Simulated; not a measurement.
Cell and atoms of amorphous Mg₁₅Al₃₀O₆₀: The frame is taken from the quench, at a set temperature of 300 K (mean kinetic temperature of the stretch 347 K), run with the CHGNet potential and a short-range wall. O atoms were pushed apart under 1.9 Å during the dynamics, to hinder bonds among them. The volume is set by the preparation, not predicted. It is a model cell: composition and starting density were chosen by hand, and all elements were melted together. The stretch lasted under a few ps.

```
Al2MgO4
1.0
   10.64095     0.00000     0.00000
    0.00000    10.64095     0.00000
    0.00000     0.00000    10.64095
Mg Al O
15 30 60
Direct
  0.50959   0.82011   0.17692
  0.57961   0.42365   0.20614
  0.37390   0.27901   0.82373
  0.87187   0.71385   0.04833
  0.80684   0.18089   0.19954
  0.02634   0.80412   0.36693
  0.99284   0.01065   0.19269
  0.10954   0.70492   0.85595
  0.19762   0.76212   0.11001
  0.13936   0.18162   0.93046
  0.41549   0.02561   0.96009
  0.39131   0.38151   0.49365
  0.99798   0.66456   0.59507
  0.59048   0.42349   0.69070
  0.13347   0.51278   0.39812
  0.33192   0.26740   0.11722
  0.69801   0.46678   0.47232
  0.92754   0.09173   0.46758
  0.06929   0.98340   0.63483
  0.66402   0.17874   0.50202
  0.26522   0.00692   0.22696
  0.54597   0.08811   0.24523
  0.46748   0.64193   0.49109
  0.70495   0.95029   0.00875
  0.36137   0.06677   0.63599
  0.60933   0.05163   0.73170
  0.64456   0.74351   0.64933
  0.69196   0.26072   0.90656
  0.99543   0.93952   0.94313
  0.11849   0.48846   0.10417
  0.85058   0.88664   0.74440
  0.82014   0.56600   0.76455
  0.08506   0.42205   0.79975
  0.10138   0.25307   0.31185
  0.88253   0.57748   0.26832
  0.77529   0.88617   0.29014
  0.37473   0.55902   0.03662
  0.61388   0.62673   0.94276
  0.86757   0.41940   0.99703
  0.34361   0.56781   0.75667
  0.25560   0.77711   0.57750
  0.33572   0.63956   0.29128
  0.16512   0.23450   0.59054
  0.48175   0.90743   0.45466
  0.84620   0.28566   0.66990
  0.78584   0.45049   0.62514
  0.03825   0.87702   0.78600
  0.64309   0.62067   0.77140
  0.30881   0.19191   0.97478
  0.75630   0.47757   0.31524
  0.90694   0.02650   0.63182
  0.08653   0.82017   0.54666
  0.16820   0.33237   0.45399
  0.09599   0.09450   0.50498
  0.29186   0.42387   0.08440
  0.88745   0.93804   0.39394
  0.07479   0.39621   0.23392
  0.83395   0.72172   0.67351
  0.95778   0.16638   0.30688
  0.02139   0.07680   0.02589
  0.13852   0.91417   0.26982
  0.25254   0.42200   0.78442
  0.29406   0.94201   0.07585
  0.80417   0.98484   0.14661
  0.19043   0.60693   0.99416
  0.67436   0.15218   0.33170
  0.53362   0.06218   0.54422
  0.68479   0.90481   0.70789
  0.64347   0.62367   0.50142
  0.66216   0.77478   0.00956
  0.68550   0.19161   0.67221
  0.44393   0.05834   0.78226
  0.17297   0.62993   0.23888
  0.48218   0.24616   0.19003
  0.54996   0.33332   0.85423
  0.26654   0.64937   0.47154
  0.22089   0.17330   0.21969
  0.55142   0.53005   0.07108
  0.19091   0.09012   0.72219
  0.58747   0.34186   0.50054
  0.84508   0.23165   0.50032
  0.79375   0.55222   0.92842
  0.93184   0.54838   0.11100
  0.55458   0.99948   0.09325
  0.41496   0.50589   0.34827
  0.41237   0.00943   0.31354
  0.67024   0.08848   0.89452
  0.32507   0.93127   0.55493
  0.04426   0.37352   0.96051
  0.43595   0.76093   0.36458
  0.61825   0.89800   0.32986
  0.38982   0.69785   0.13684
  0.00015   0.56761   0.77009
  0.43893   0.59801   0.87984
  0.33553   0.25065   0.61530
  0.23400   0.68518   0.71788
  0.83498   0.32886   0.83363
  0.83240   0.90496   0.91175
  0.76547   0.30505   0.06182
  0.43491   0.52094   0.62199
  0.97716   0.61568   0.41208
  0.03237   0.30761   0.68591
  0.03188   0.79783   0.02219
  0.84287   0.74111   0.23436
  0.49677   0.78372   0.58871
```

Computed with PBE, scalar-relativistic without spin-orbit coupling (plane waves to 420 eV, PAW). Sampling: the zone centre alone; Fermi-Dirac width 0.02 eV; no spin polarisation.

What static pressure (without the ions' kinetic part) does the frame have on this sampling and cutoff?

-3.02 GPa

Give the DFT forces beside those of the CHGNet potential, and the mean absolute difference of the components.


| atom | Fx | Fy | Fz | Fx CHGNet | Fy CHGNet | Fz CHGNet |
|---|---|---|---|---|---|---|
| Mg1 | 0.67 | 0.97 | 0.59 | 0.67 | 0.88 | 0.41 |
| Mg2 | 0.08 | -0.79 | 0.90 | 0.01 | -0.75 | 0.85 |
| Mg3 | 0.63 | 0.06 | -0.75 | 0.44 | 0.04 | -0.83 |
| Mg4 | -1.08 | 0.18 | -0.20 | -1.01 | 0.12 | -0.23 |
| Mg5 | -0.56 | 0.59 | 0.31 | -0.49 | 0.41 | 0.22 |
| Mg6 | 0.37 | -0.32 | 0.32 | 0.29 | -0.33 | 0.21 |
| Mg7 | 0.62 | -0.17 | 0.75 | 0.50 | -0.10 | 0.50 |
| Mg8 | 0.02 | 0.21 | 0.42 | -0.02 | 0.13 | 0.35 |
| Mg9 | 0.15 | 1.14 | -0.17 | 0.08 | 1.10 | -0.17 |
| Mg10 | -1.58 | -0.31 | -0.10 | -1.41 | -0.18 | -0.32 |
| Mg11 | -0.53 | 0.10 | 1.06 | -0.46 | 0.02 | 0.96 |
| Mg12 | 0.22 | -0.12 | -0.30 | 0.11 | -0.11 | -0.26 |
| Mg13 | -0.54 | 0.17 | -0.12 | -0.29 | -0.01 | 0.01 |
| Mg14 | -0.42 | 0.17 | 0.69 | -0.47 | 0.17 | 0.69 |
| Mg15 | 0.13 | 0.18 | -1.17 | 0.04 | 0.16 | -0.81 |
| Al16 | 0.53 | -0.25 | 1.67 | 0.43 | -0.29 | 1.55 |
| Al17 | 1.21 | 0.97 | -0.56 | 0.86 | 0.76 | -0.49 |
| Al18 | 0.20 | -0.50 | -0.80 | 0.25 | -0.44 | -0.50 |
| Al19 | 1.71 | -0.73 | 0.95 | 1.54 | -0.51 | 0.79 |
| Al20 | -0.66 | 1.36 | -0.72 | -0.44 | 0.98 | -0.67 |
| Al21 | 0.93 | -0.10 | -0.18 | 0.94 | 0.05 | -0.27 |
| Al22 | -0.87 | 0.05 | -0.50 | -0.60 | 0.23 | -0.38 |
| Al23 | 0.31 | -0.64 | -0.34 | 0.09 | -0.39 | -0.23 |
| Al24 | -1.46 | 0.50 | 0.10 | -1.20 | 0.39 | 0.01 |
| Al25 | -0.16 | 1.74 | 0.88 | -0.22 | 1.74 | 0.77 |
| Al26 | -0.13 | 0.71 | 0.26 | -0.11 | 0.48 | 0.18 |
| Al27 | 1.31 | -1.01 | 0.10 | 1.11 | -0.85 | 0.12 |
| Al28 | -0.49 | -0.92 | -0.10 | -0.32 | -0.70 | -0.16 |
| Al29 | 0.06 | -1.19 | -0.25 | 0.10 | -0.99 | -0.30 |
| Al30 | 0.55 | 0.96 | -0.57 | 0.39 | 0.86 | -0.55 |
| Al31 | 0.02 | 0.22 | -1.56 | -0.06 | 0.32 | -1.27 |
| Al32 | -0.70 | 0.60 | -1.36 | -0.45 | 0.37 | -1.03 |
| Al33 | -0.06 | 0.09 | 0.24 | -0.10 | -0.02 | 0.05 |
| Al34 | 0.40 | 0.80 | 0.08 | 0.30 | 0.62 | 0.17 |
| Al35 | -0.27 | 0.33 | 1.77 | -0.07 | 0.33 | 1.36 |
| Al36 | -0.72 | -0.33 | -0.58 | -0.61 | -0.41 | -0.68 |
| Al37 | 0.84 | 1.23 | -1.21 | 0.74 | 1.10 | -0.99 |
| Al38 | -0.72 | -0.93 | -0.19 | -0.67 | -0.81 | -0.13 |
| Al39 | 1.88 | -0.17 | -0.24 | 1.60 | -0.11 | -0.26 |
| Al40 | -0.80 | -1.07 | -1.12 | -0.86 | -1.02 | -1.12 |
| Al41 | -1.08 | 0.44 | -0.37 | -0.94 | 0.27 | -0.27 |
| Al42 | -0.53 | 1.38 | 0.51 | -0.54 | 1.08 | 0.33 |
| Al43 | -0.89 | -0.83 | 0.98 | -0.76 | -0.78 | 0.90 |
| Al44 | -0.35 | 0.28 | -1.09 | -0.23 | 0.30 | -0.70 |
| Al45 | 0.54 | -0.06 | -1.04 | 0.64 | -0.12 | -0.91 |
| O46 | -0.03 | -0.05 | 0.71 | -0.03 | 0.03 | 0.49 |
| O47 | -0.84 | 1.04 | -0.21 | -0.94 | 0.83 | -0.21 |
| O48 | 0.71 | -0.10 | -0.66 | 0.60 | -0.07 | -0.62 |
| O49 | 0.95 | -0.11 | -0.86 | 1.03 | -0.15 | -0.74 |
| O50 | -0.63 | -0.54 | -0.10 | -0.51 | -0.49 | -0.06 |
| O51 | -0.27 | -1.44 | 1.47 | -0.31 | -1.28 | 1.39 |
| O52 | 0.78 | 1.06 | 0.90 | 0.73 | 0.98 | 0.81 |
| O53 | 0.00 | 0.42 | -0.76 | 0.04 | 0.32 | -0.82 |
| O54 | -0.15 | 0.83 | -0.27 | -0.07 | 0.73 | -0.19 |
| O55 | -0.08 | -0.77 | 0.99 | -0.09 | -0.70 | 0.82 |
| O56 | 0.90 | 0.67 | 0.03 | 0.81 | 0.63 | 0.01 |
| O57 | 0.00 | -0.33 | 0.74 | 0.04 | -0.32 | 0.75 |
| O58 | 0.20 | 0.62 | 0.40 | 0.25 | 0.61 | 0.29 |
| O59 | 0.79 | -0.70 | -1.24 | 0.86 | -0.63 | -1.22 |
| O60 | 0.48 | 0.13 | -1.20 | 0.40 | 0.08 | -0.82 |
| O61 | -1.08 | -0.28 | -0.25 | -0.97 | -0.30 | -0.19 |
| O62 | -0.45 | 0.48 | 0.29 | -0.39 | 0.62 | 0.39 |
| O63 | 0.15 | -0.36 | -0.24 | 0.11 | -0.40 | -0.18 |
| O64 | 0.20 | 0.31 | 0.68 | 0.10 | 0.33 | 0.68 |
| O65 | 0.29 | 0.03 | -0.57 | 0.40 | -0.08 | -0.47 |
| O66 | -0.04 | -0.08 | -0.17 | -0.18 | -0.11 | -0.22 |
| O67 | -0.04 | -0.77 | 0.30 | -0.13 | -0.66 | 0.37 |
| O68 | -0.23 | -0.76 | -0.27 | -0.18 | -0.69 | -0.25 |
| O69 | -0.67 | -0.32 | 0.50 | -0.58 | -0.20 | 0.40 |
| O70 | -0.47 | 0.41 | 0.68 | -0.41 | 0.31 | 0.73 |
| O71 | 1.03 | 0.35 | 0.33 | 0.89 | 0.32 | 0.35 |
| O72 | 0.67 | -0.10 | -0.46 | 0.61 | -0.04 | -0.48 |
| O73 | 0.13 | -0.90 | 0.43 | 0.25 | -0.72 | 0.50 |
| O74 | 0.02 | 0.07 | -0.21 | 0.04 | 0.22 | -0.20 |
| O75 | 0.46 | 0.01 | -0.54 | 0.55 | -0.09 | -0.38 |
| O76 | 0.08 | -0.57 | 0.07 | 0.23 | -0.50 | -0.03 |
| O77 | 0.06 | 0.44 | -0.03 | 0.02 | 0.38 | 0.08 |
| O78 | 0.06 | 0.31 | -0.68 | -0.03 | 0.32 | -0.69 |
| O79 | -0.51 | -0.05 | -0.30 | -0.30 | -0.11 | -0.34 |
| O80 | 0.16 | 0.38 | -0.13 | 0.17 | 0.39 | -0.08 |
| O81 | -1.42 | 0.19 | 1.58 | -1.44 | 0.31 | 1.66 |
| O82 | -0.62 | 1.03 | 0.29 | -0.66 | 0.96 | 0.29 |
| O83 | 0.86 | -1.40 | 0.06 | 0.74 | -1.31 | 0.09 |
| O84 | 0.42 | -0.33 | 0.15 | 0.38 | -0.37 | 0.10 |
| O85 | 1.24 | -0.62 | 0.46 | 1.19 | -0.50 | 0.38 |
| O86 | -0.60 | 0.20 | 0.18 | -0.61 | 0.12 | 0.22 |
| O87 | 0.26 | 0.19 | 0.55 | 0.21 | 0.22 | 0.49 |
| O88 | -0.62 | -0.87 | -0.57 | -0.51 | -0.74 | -0.56 |
| O89 | 0.08 | 0.45 | 0.26 | 0.15 | 0.37 | 0.24 |
| O90 | -0.09 | -0.51 | -0.37 | -0.03 | -0.45 | -0.42 |
| O91 | 0.33 | 0.21 | 0.08 | 0.24 | 0.16 | -0.02 |
| O92 | -1.60 | -1.26 | -0.22 | -1.47 | -1.08 | -0.17 |
| O93 | -0.24 | -0.33 | -0.58 | -0.22 | -0.28 | -0.45 |
| O94 | -0.01 | 0.62 | 1.91 | 0.06 | 0.52 | 1.87 |
| O95 | 0.30 | -1.86 | 0.11 | 0.26 | -1.75 | 0.13 |
| O96 | 0.20 | 0.90 | 0.08 | 0.26 | 0.77 | 0.03 |
| O97 | -1.16 | -0.30 | 0.46 | -1.17 | -0.29 | 0.45 |
| O98 | 1.65 | -0.05 | -0.97 | 1.52 | 0.02 | -0.84 |
| O99 | -0.59 | -0.49 | 0.33 | -0.57 | -0.42 | 0.31 |
| O100 | 0.11 | -0.09 | -0.27 | 0.17 | -0.01 | -0.38 |
| O101 | -0.16 | -0.43 | 0.07 | -0.33 | -0.38 | -0.04 |
| O102 | 0.18 | -0.17 | -0.14 | 0.11 | -0.11 | -0.25 |
| O103 | 0.29 | 0.49 | -0.20 | 0.32 | 0.55 | -0.25 |
| O104 | 0.08 | 0.08 | 0.28 | -0.10 | 0.13 | 0.35 |
| O105 | -0.32 | 0.04 | 0.06 | -0.32 | 0.04 | 0.02 |
(forces in eV/Å)
Mean absolute difference 0.094 eV/Å against an r.m.s. DFT component of 0.68 eV/Å.
